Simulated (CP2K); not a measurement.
CP2K run on SnTe (I4mm, 2 atoms in the cell): self-consistent single point.

Method: PBEsol, GPW, SZV-MOLOPT-SR-GTH basis, GTH-PBE potentials (GTH_POTENTIALS) (CP2K).

```yaml
crystal:
  lattice:
    - [4.44657, 0.00000, 0.00000]
    - [2.22329, 3.85084, 0.00000]
    - [2.22329, 1.28361, 3.63061]
  atoms:
    - { symbol: Sn, position: [0.00795, 0.00795, 0.99205] }
    - { symbol: Te, position: [0.50000, 0.50000, 0.50000] }
```

Reference input (self-consistent single point, DFT PBEsol, GPW, DZVP-MOLOPT-SR-GTH basis, GTH-PBE potentials (GTH_POTENTIALS)): CUTOFF = 400 Ry; REL_CUTOFF = 50 Ry; SMEAR/METHOD = FERMI_DIRAC; ELECTRONIC_TEMPERATURE = 116.05 K; KPOINTS/SCHEME = MONKHORST-PACK 3 3 3; XC_FUNCTIONAL = PBE:PBESOL; Sn/BASIS_SET = DZVP-MOLOPT-SR-GTH-q4; Sn/POTENTIAL = GTH-PBE-q4; Te/BASIS_SET = DZVP-MOLOPT-SR-GTH-q6; Te/POTENTIAL = GTH-PBE-q6; METHOD = GPW; EPS_DEFAULT = 1e-10. This run's input differs from it in these lines:

```diff
@@ -24,3 +24,3 @@
       MAX_SCF 100
-      ADDED_MOS 4
+      ADDED_MOS 3
       &DIAGONALIZATION
@@ -76,3 +76,3 @@
     &KIND Sn
-      BASIS_SET DZVP-MOLOPT-SR-GTH-q4
+      BASIS_SET SZV-MOLOPT-SR-GTH-q4
       POTENTIAL GTH-PBE-q4
@@ -80,3 +80,3 @@
     &KIND Te
-      BASIS_SET DZVP-MOLOPT-SR-GTH-q6
+      BASIS_SET SZV-MOLOPT-SR-GTH-q6
       POTENTIAL GTH-PBE-q6
```

Output (repeated stretches shortened):

```
 SCF WAVEFUNCTION OPTIMIZATION

  Step     Update method      Time    Convergence         Total energy    Change
     1 NoMix/Diag. 0.40E+00      -     0.32679243       -11.5510281911 -1.16E+01
     2 Broy./Diag. 0.40E+00      -     0.06323624       -11.5676647600 -1.66E-02
     3 Broy./Diag. 0.40E+00      -     0.03184211       -11.5990081190 -3.13E-02
     4 Broy./Diag. 0.40E+00      -     0.00336429       -11.5930016828  6.01E-03
     5 Broy./Diag. 0.40E+00      -     0.00211065       -11.5890369567  3.96E-03
     6 Broy./Diag. 0.40E+00      -     0.00016407       -11.5892577355 -2.21E-04
     7 Broy./Diag. 0.40E+00      -     0.00009932       -11.5890068410  2.51E-04
     8 Broy./Diag. 0.40E+00      -     0.00002133       -11.5890351707 -2.83E-05
     9 Broy./Diag. 0.40E+00      -     0.00000267       -11.5890223949  1.28E-05
    10 Broy./Diag. 0.40E+00      -     0.00000028       -11.5890277701 -5.38E-06
    11 Broy./Diag. 0.40E+00      -     0.00000005       -11.5890276168  1.53E-07
  *** SCF run converged in    11 steps ***

  Overlap energy of the core charge distribution:               0.00000000002948
  Self energy of the core charge distribution:                -25.12194509279122
  Core Hamiltonian energy:                                      5.58884212908602
  Hartree energy:                                              10.81781000492350
  Exchange-correlation energy:                                 -2.87373465805018
  Electronic entropic energy:                                  -0.00000000000000
  Fermi energy:                                                 0.23227419468065

  Total energy:                                               -11.58902761680240
  Total energy (extrapolated to T->0):                        -11.58902761680240

                     Mulliken Population Analysis

   [... lines left out ...]

 STRESS| Analytical stress tensor [bar]
 STRESS|                        x                   y                   z
 STRESS|      x        7.07568135581E+04   4.33089987981E+02  -6.12073728116E+02
 STRESS|      y        4.33089987981E+02   7.02562450743E+04  -3.53284831067E+02
 STRESS|      z       -6.12073728116E+02  -3.53284831067E+02   7.05063991295E+04
 STRESS| 1/3 Trace                                             7.05064859206E+04
```

The run converged in 11 iterations. Against the reference run the free energy rises by 876 meV/atom, the pressure goes from 2.38 to 7.05 GPa, the largest force goes from 0.016 to 0.043 eV/Å and the gap on the mesh goes from 1.554 to 1.675 eV. The 3×3×3 mesh misses the L point, where rock-salt SnTe has its band edges, so both values are far above the true gap of the bands.

The starting cell has typed, rounded lattice constants, without a prior relaxation at this level. Its lattice was rescaled by up to half a per cent. One atom was moved a little off its site on purpose. Spin-orbit coupling is off. Values carry the incompleteness of an atom-centred basis. The potentials were made for another functional than the one used.
